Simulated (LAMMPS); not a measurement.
Segregation of Ni to boundaries in Cu (fcc) at 0 K.

Method: classical force field (static), pair style eam, the elements' _u3.eam files (universal-3 set of Foiles, Baskes and Daw); code LAMMPS.

```
boundary                         strongest binding  binding sites  boundary energy
-------------------------------  -----------------  -------------  ---------------
Σ11 symmetric tilt [1-10] (332)            0.00 eV            0 %       0.693 J/m²
Σ17 symmetric tilt [001] (410)            -0.01 eV            0 %       0.899 J/m²
Σ17 symmetric tilt [1-10] (223)           -0.03 eV            0 %       0.583 J/m²
Σ21 symmetric tilt [111] (4-51)           -0.01 eV            0 %       0.751 J/m²
Σ27 symmetric tilt [1-10] (552)           -0.03 eV            0 %       0.760 J/m²
Σ3 symmetric tilt [1-10] (112)            -0.02 eV            0 %       0.558 J/m²
Σ37 symmetric tilt [001] (610)            -0.02 eV            0 %       0.814 J/m²
Σ39 symmetric tilt [111] (5-72)            0.00 eV            0 %       0.867 J/m²
tilt [11-2] (5-12)                        -0.01 eV            0 %       0.721 J/m²
Σ51 symmetric tilt [1-10] (772)           -0.02 eV            0 %       0.810 J/m²
Σ65 symmetric tilt [001] (810)            -0.04 eV            0 %       0.731 J/m²
tilt [11-2] (4-21)                         0.00 eV            0 %       0.546 J/m²
Σ89 symmetric tilt [001] (850)             0.01 eV            0 %       0.822 J/m²
```
